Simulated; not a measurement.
A junction of AlN and ZnO (wurtzite type) with the (10-10) plane, the lattice of GaN, plain interfaces has a valence offset of -0.49 eV and a conduction offset of -2.84 eV (ZnO less AlN; cell of 4/4 layers).

Plane-wave PAW runs of the program at 420 eV without spin–orbit coupling: superlattices relaxed at PBE give the line-up of the potential, and HSE06 the edges of the strained bulks, on coarser meshes and at the points of PBE's edges. Conduction edges are the lowest valleys, and lattices are PBE's, which mostly lie over measured ones. Materials are held in the type named, stable or not, and perovskites are cubic and untilted by symmetry.

The pair is picked from cases where an offset moves by 0.05 eV or more; larger jumps than 0.2 eV per 1 % of strain, or 0.6 eV, are left out as doubtful line-ups.

Q: How do they change on going to the (11-20) plane (cell of 7/7 layers)?

A: The valence offset moves by -0.10 eV to -0.59 eV, and the conduction offset moves by -0.07 eV to -2.91 eV.
